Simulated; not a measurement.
**A slab of composition MoN (12 atoms a cell, 12.5 Å from the lowest to the highest atom), a constructed model, named by its composition alone, at the in-plane lattice given**

The numbers are results of PBE (plane waves to 420 eV, PAW), not measurements.

Model: 12-atom slab, 14x10x1 mesh, Fermi-Dirac 0.1 eV, dipole correction, 4 atoms held, the rest relaxed; no symmetry held; no spin, no spin-orbit, no U.

End structure:

```yaml
crystal:
  lattice:
    - [2.92749, 0.00000, 0.00000]
    - [-2.92749, 2.92749, 0.00000]
    - [0.00000, 0.00000, 29.50000]
  atoms:
    - { symbol: Mo, position: [0.00000, 0.00000, 0.27119] }
    - { symbol: Mo, position: [0.00000, 0.50000, 0.34136] }
    - { symbol: Mo, position: [0.01650, 0.50746, 0.44320] }
    - { symbol: Mo, position: [0.03002, 0.01570, 0.51179] }
    - { symbol: Mo, position: [0.99554, 0.49116, 0.61181] }
    - { symbol: Mo, position: [0.88437, 0.91206, 0.67754] }
    - { symbol: N, position: [0.00000, 0.00000, 0.34136] }
    - { symbol: N, position: [0.00000, 0.50000, 0.27119] }
    - { symbol: N, position: [0.02240, 0.51088, 0.53912] }
    - { symbol: N, position: [0.01707, 0.00781, 0.44093] }
    - { symbol: N, position: [0.91233, 0.43160, 0.69437] }
    - { symbol: N, position: [0.99957, 0.99373, 0.60909] }
```

| Property | Result |
|---|---|
| work function of the top face | 3.99 eV |
| energy released by relaxation from a slightly displaced rocksalt-like stack 10.4 Å thick (atoms moved by up to 2.8 Å) | 3.66 eV |
| cost | roughly 40 core-minutes |
